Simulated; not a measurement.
**CsSnI₃ in the cubic perovskite structure (space group Pm-3m, No. 221)**

```yaml
crystal:
  lattice:
    - [6.27122, 0.00000, 0.00000]
    - [0.00000, 6.27122, 0.00000]
    - [0.00000, 0.00000, 6.27122]
  atoms:
    - { symbol: Cs, position: [0.00000, 0.00000, 0.00000] }
    - { symbol: Sn, position: [0.50000, 0.50000, 0.50000] }
    - { symbol: I, position: [0.00000, 0.50000, 0.50000] }
    - { symbol: I, position: [0.50000, 0.50000, 0.00000] }
    - { symbol: I, position: [0.50000, 0.00000, 0.50000] }
```

Method: DFT with PBE, PAW potentials and a 420 eV plane-wave cutoff, no SOC, earlier PAW set. Γ-centred 6×6×6 mesh, Fermi–Dirac width 0.05 eV.

```yaml
volume_per_atom: 49.33 Å³
density: 4.26 g/cm³
band_gap: 0.45 eV, direct at R
Electron mass (degenerate bands, along [100]): 0.035, 0.75, 0.75 mₑ
Hole mass (principal values): 0.048 mₑ
Lowest conduction-band minima above the VBM: R along ⟨111⟩ 0.45 eV
total_energy: -6847.804 eV/atom (σ→0; compares only within this code and set-up)
```

Spin-orbit coupling, missing from the scalar runs, can matter with I. Masses are band curvatures over ±0.01 Å⁻¹ around the edge. One number stands for values within 4 % of each other. Whether these cells are dynamically stable was not tested. Many cubic perovskites are stable only at high temperature; tilts and polar distortions were not tested.
